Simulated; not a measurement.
A structure of (CaO)6/(LuN)6 rock salt (001) superlattice on LuN off equilibrium:

```
CELL_PARAMETERS angstrom
      3.36711     0.00000     0.00000
      0.00000     3.36711     0.00000
      0.00000     0.00000    28.97633
ATOMIC_POSITIONS crystal
  Ca 0.00000 0.00000 0.00000
  O  0.50000 0.50000 0.00000
  Ca 0.50000 0.50000 0.08451
  O  0.00000 0.00000 0.08451
  Ca 0.00000 0.00000 0.16901
  O  0.50000 0.50000 0.16901
  Ca 0.50000 0.50000 0.25352
  O  0.00000 0.00000 0.25352
  Ca 0.00000 0.00000 0.33803
  O  0.50000 0.50000 0.33803
  Ca 0.50000 0.50000 0.42254
  O  0.00000 0.00000 0.42254
  Lu 0.00000 0.00000 0.50587
  N  0.50000 0.50000 0.50587
  Lu 0.50000 0.50000 0.58803
  N  0.00000 0.00000 0.58803
  Lu 0.00000 0.00000 0.67019
  N  0.50000 0.50000 0.67019
  Lu 0.50000 0.50000 0.75235
  N  0.00000 0.00000 0.75235
  Lu 0.00000 0.00000 0.83451
  N  0.50000 0.50000 0.83451
  Lu 0.50000 0.50000 0.91667
  N  0.00000 0.00000 0.91667
```

Method: PBE (plane waves to 420 eV, PAW). Scalar-relativistic, without spin–orbit coupling. Its k-point mesh 9×9×1, Fermi–Dirac width 0.01 eV.

Task: What forces act on the atoms (eV/Å, in the order given), and what is the pressure?

Result: 
| atom | Fx | Fy | Fz |
|---|---|---|---|
| Ca1 | 0.000 | 0.000 | 0.328 |
| O2 | 0.000 | 0.000 | -0.250 |
| Ca3 | 0.000 | 0.000 | 0.032 |
| O4 | 0.000 | 0.000 | 0.064 |
| Ca5 | 0.000 | 0.000 | 0.000 |
| O6 | 0.000 | 0.000 | -0.006 |
| Ca7 | 0.000 | 0.000 | 0.000 |
| O8 | 0.000 | 0.000 | 0.006 |
| Ca9 | 0.000 | 0.000 | -0.032 |
| O10 | 0.000 | 0.000 | -0.064 |
| Ca11 | 0.000 | 0.000 | -0.328 |
| O12 | 0.000 | 0.000 | 0.250 |
| Lu13 | 0.000 | 0.000 | -0.042 |
| N14 | 0.000 | 0.000 | 0.271 |
| Lu15 | 0.000 | 0.000 | -0.031 |
| N16 | 0.000 | 0.000 | -0.108 |
| Lu17 | 0.000 | 0.000 | -0.002 |
| N18 | 0.000 | 0.000 | 0.002 |
| Lu19 | 0.000 | 0.000 | 0.002 |
| N20 | 0.000 | 0.000 | -0.002 |
| Lu21 | 0.000 | 0.000 | 0.031 |
| N22 | 0.000 | 0.000 | 0.108 |
| Lu23 | 0.000 | 0.000 | 0.042 |
| N24 | 0.000 | 0.000 | -0.271 |

Pressure: 1.03 GPa.
